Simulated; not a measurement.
**Antifluorite Li2Se**

Method: LDA (PAW).

Run with plane-wave cutoff 520 eV, 10×10×10 k mesh, scalar-relativistic PAW data made under PBE.

Cell (measured lattice):

```cif
data_Li8Se4
_chemical_formula_sum 'Li8 Se4'
_space_group_name_H-M_alt 'Fm-3m'
_space_group_IT_number 225
_space_group_name_Hall '-F 4 2 3'
_cell_length_a 6.00190
_cell_length_b 6.00190
_cell_length_c 6.00190
_cell_angle_alpha 90.000
_cell_angle_beta 90.000
_cell_angle_gamma 90.000
loop_
_atom_site_label
_atom_site_type_symbol
_atom_site_symmetry_multiplicity
_atom_site_Wyckoff_symbol
_atom_site_fract_x
_atom_site_fract_y
_atom_site_fract_z
_atom_site_occupancy
Li1 Li 8 c 0.25000 0.25000 0.25000 1
Se1 Se 4 a 0.00000 0.00000 0.00000 1
```
(The calculation used a cell of 3 atoms; values per cell refer to that cell.)

```json
{
  "elastic constant C11": "61.7 GPa",
  "elastic constant C12": "11.3 GPa",
  "elastic constant C44": "26.2 GPa",
  "Voigt–Reuss–Hill bulk modulus": "28.1 GPa",
  "polycrystal shear modulus (Hill average)": "25.8 GPa",
  "young_modulus": "59.3 GPa",
  "poisson_ratio": "0.149"
}
```

Note: the cell isn't this level's own, so it is under some stress, which shifts stiffness and frequencies.

Elastic constants are with the ions relaxed.

Cost on a shared machine: around 120 core-seconds (rough).
